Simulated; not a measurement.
Subject: the strain energy of Al, cell A over cell B. The value is E(A) − E(B), in meV per atom.

A: Al (fcc, Fm-3m), 1 atom in the cell, strained: lattice held at the given values, k-point mesh 19×19×19 on the run's own vectors.
```yaml
crystal:
  lattice:
    - [2.97098, 0.00000, 0.00000]
    - [1.48549, 2.57294, 0.00000]
    - [1.48549, 0.85765, 2.42579]
  atoms:
    - { symbol: Al, position: [0.00000, 0.00000, 0.00000] }
```

B: Al (fcc, Fm-3m), 1 atom in the cell, strained: lattice held at the given values, k-point mesh 20×20×20 on the run's own vectors.
```xyz
1
Lattice="2.8567 0.0000 0.0000 1.4284 2.4740 0.0000 1.4284 0.8247 2.3325" Properties=species:S:1:pos:R:3 pbc="T T T"
Al     0.0000     0.0000     0.0000
```

Computed with an electronic-structure code (plane waves, PAW), the program's default PAW set, cutoff 420 eV, 500 eV for r2SCAN. The structures are at rest with PBE+D3(BJ), within the held lattices; other levels are single points on them. Neutral cells; Fermi-Dirac smearing of at most 0.10 eV in the solids, energies taken to zero width. The lattices are those relaxed with PBE+D3(BJ) or held as stated, so at other levels the solids can be strained, which adds to the spread. A dispersion term (D3(BJ), or D4 for r2SCAN) was computed beside these levels and is taken off wherever the name lacks it. No zero-point or thermal terms. No phonons were computed, so the higher form may be unstable once its symmetry is let go.

Question: Give the value at the level r2SCAN.

Answer: 92 meV/atom for A less B, so Al (fcc, Fm-3m) (B) lies lower.

Question: How does the value move with the functional?

Answer: 
```tsv
Functional	value (meV/atom)	less r2SCAN
PBE	53	-39
PBE+D3(BJ)	91	-1
r2SCAN+D4	104	12
```

The levels span 51 meV/atom, from PBE (53) to r2SCAN+D4 (104).

The program is a quantum-chemistry and plane-wave code.
